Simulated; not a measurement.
CsCl-type BaTe (model structure)

Level of theory: PBE (plane waves, PAW).

Run with plane-wave cutoff 500 eV, 10×10×10 k mesh, Fermi–Dirac smearing 0.05 eV, scalar-relativistic PAW data made under PBE.

Cell (relaxed at this level):

```yaml
crystal:
  lattice:
    - [4.24293, 0.00000, 0.00000]
    - [0.00000, 4.24293, 0.00000]
    - [0.00000, 0.00000, 4.24293]
  atoms:
    - { symbol: Ba, position: [0.00000, 0.00000, 0.00000] }
    - { symbol: Te, position: [0.50000, 0.50000, 0.50000] }
```

- band gap = 0.86 eV (on the SCF k mesh)

Note: the relaxation could raise the start's symmetry but not lower it, so the cell can be a saddle point.

Spin–orbit coupling is not included; with these elements it can move the gap by several tenths of an eV or more.

Computed values are for the static lattice.

Cost on a shared machine: roughly 21 core-seconds.

A model structure was made by putting elements into a prototype or built by hand; it is no filed structure, need not be a known phase, and can be a saddle point held by its symmetry.
